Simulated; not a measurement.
Antifluorite Li2Te, treated with B3LYP (VWN-RPA form) (PAW).

Run with plane-wave cutoff 460 eV, 8×8×8 k mesh, Fermi–Dirac smearing 0.01 eV, scalar-relativistic PAW data made under PBE.

A third-order Birch–Murnaghan fit to the energies gives V0 = 23.473 Å³/atom, B0 = 25.5 GPa, B′ = 3.9.

```tsv
V (Å³/atom)	P (GPa)
22.414	(withheld)
22.886	(withheld)
23.388	(withheld)
24.060	(withheld)
24.646	-1.131
```

Problem. Estimate the withheld pressures from this fit; the answers are the runs' own values.

Solution. 
- 22.414, P (GPa): 1.287
- 22.886, P (GPa): 0.677
- 23.388, P (GPa): 0.091
- 24.060, P (GPa): -0.601

The formula P = (3/2) B0 (x^(7/3) − x^(5/3)) [1 + (3/4)(B′ − 4)(x^(2/3) − 1)] with x = V0/V meets the computed pressures within 0.01 GPa when these rounded values are put in.

Measured, for comparison: equilibrium volume per atom 23.06 Å³/atom (temperature not stated, no zero-point or thermal correction; as tabulated in Syrotyuk et al. (2015), arXiv:1510.06546). Computed (rounded) less measured: equilibrium volume per atom +1.8 %.

Spin–orbit coupling is not included.
